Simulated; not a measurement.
**Pressure series in Cu3N**

Take Cu3N (space group Pm-3m, No. 221; a = 3.7649 Å) as the base.

Cell and atoms are relaxed at each pressure.

Calculations: unnamed code, PBEsol, PAW, cutoff 420 eV, without spin-orbit coupling.

Notes on the quantities. enthalpy: H = E + PV relative to the base's energy.

```tsv
variant	band gap	enthalpy	density
base	zero	–	6.37 g/cm³
pressure −2 GPa	0.07 eV	-0.17 eV/atom	6.27 g/cm³
pressure −1 GPa	zero	-0.08 eV/atom	6.32 g/cm³
pressure 0.9 GPa	zero	+0.07 eV/atom	___
pressure 2.1 GPa	zero	+0.17 eV/atom	6.46 g/cm³
pressure 4.5 GPa	zero	+0.37 eV/atom	6.57 g/cm³
pressure 9 GPa	zero	+0.73 eV/atom	6.75 g/cm³
pressure 15 GPa	zero	+1.19 eV/atom	6.97 g/cm³
pressure 22.5 GPa	zero	+1.75 eV/atom	7.22 g/cm³
pressure 30 GPa	zero	+2.29 eV/atom	7.44 g/cm³
```

Q: Complete the table.

A: 
- pressure 0.9 GPa, density: 6.41 g/cm³

Load acts through the strain it causes; cell and atoms are relaxed under it. Whether these cells are dynamically stable was not tested. Competing high-pressure phases were not computed. All final runs are without spin polarisation. Gaps under 0.05 eV, about the width of the smearing, are given as zero. A zero or small gap of Cu3N can be the functional's error rather than a property of the material.
